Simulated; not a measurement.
Level of theory: PBEsol-D3(BJ) (PAW; 420 eV plane waves; no SOC).

One of the cells below gave these results:

| Item | Value |
|---|---|
| Pressure (mean of the normal stresses, compression positive) | 0.49 GPa |
| Band gap | 3.77 eV |
| Gap character | indirect, k = (0, 0.091, -0.273) in the run's primitive reciprocal basis → F |
| Smallest direct gap | 4.25 eV |
| Electron mass (principal values) | 0.32, 0.59, 0.86 mₑ (at F) |

Cell A:

```yaml
crystal:
  lattice:
    - [3.40485, 0.00000, 0.00000]
    - [1.70243, 2.94869, 0.00000]
    - [1.70243, -0.98290, 5.91758]
  atoms:
    - { symbol: Be, position: [0.00000, 0.00000, 0.00000] }
    - { symbol: Br, position: [0.48660, 0.25670, 0.77010] }
    - { symbol: Br, position: [0.51340, 0.74330, 0.22990] }
```

Cell B:

```yaml
crystal:
  lattice:
    - [3.47740, 0.00000, 0.00000]
    - [1.73870, 3.01152, 0.00000]
    - [1.73870, -1.00384, 5.87236]
  atoms:
    - { symbol: Be, position: [0.00000, 0.00000, 0.00000] }
    - { symbol: Br, position: [0.48610, 0.25695, 0.77085] }
    - { symbol: Br, position: [0.51390, 0.74305, 0.22915] }
```

Cell C:

```yaml
crystal:
  lattice:
    - [1.71098, 1.01451, 5.90672]
    - [-1.71098, 1.01451, 5.90672]
    - [0.00000, -2.02901, 5.90672]
  atoms:
    - { symbol: Be, position: [0.00000, 0.00000, 0.00000] }
    - { symbol: Br, position: [0.26121, 0.26121, 0.24921] }
    - { symbol: Br, position: [0.73879, 0.73879, 0.75079] }
```

Task: Which cell is it?

Result: Cell A, which is BeBr2 in the CdCl2 type structure (space group R-3m, No. 166; a hypothetical phase, not in the database extracts checked; layered, stacked along the Cartesian z axis) after the change biaxial strain −0.50 %, plane normal [001]. The others: cell B has pressure -1.46 GPa and band gap 3.82 eV; cell C has pressure -1.23 GPa and band gap 3.78 eV.

Masses are band curvatures over ±0.01 Å⁻¹ around the edge. No phonon test of stability was made. Labels are those of the standard path for the cell's own space group.
